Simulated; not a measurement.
Mg2Si under load (space group I4/mmm), r2SCAN with spin-orbit coupling, rigid bands. Condition of this run: biaxial stress xx = yy = 2 GPa (compression positive) (the target of the relaxation). Band gap 0.35 eV, N_c = 8.11e18 cm⁻³ and N_v = 2.68e19 cm⁻³ at 300 K, conductivity masses along x (a = (0.00, 3.13, 3.19) Å; b = (3.13, 0.00, 3.19) Å; c = (3.13, 3.13, 0.00) Å) of 0.317 mₑ (electrons) and 0.367 mₑ (holes). Take k_BT = 0.02585 eV.

Task: Find the intrinsic carrier density and the intrinsic Fermi level.

Result: n_i = √(N_c N_v) exp(−E_g/2k_BT) = 1.47e19 × exp(−6.77) = 1.7e16 cm⁻³. The level lies (k_BT/2) ln(N_v/N_c) = 15 meV from mid-gap (positive towards the conduction band). Each 0.1 eV added to the gap lowers n_i by a factor of 6.9.

Task: What thermal injection velocity √(2k_BT/πm) limits a ballistic channel along the direction named?

Result: 9.56e6 cm/s for electrons and 8.88e6 cm/s for holes, a ratio of √(m_h/m_e) = 1.08, for dilute carriers.

Rigid bands with the computed gap; masses take one relaxation time for all states.
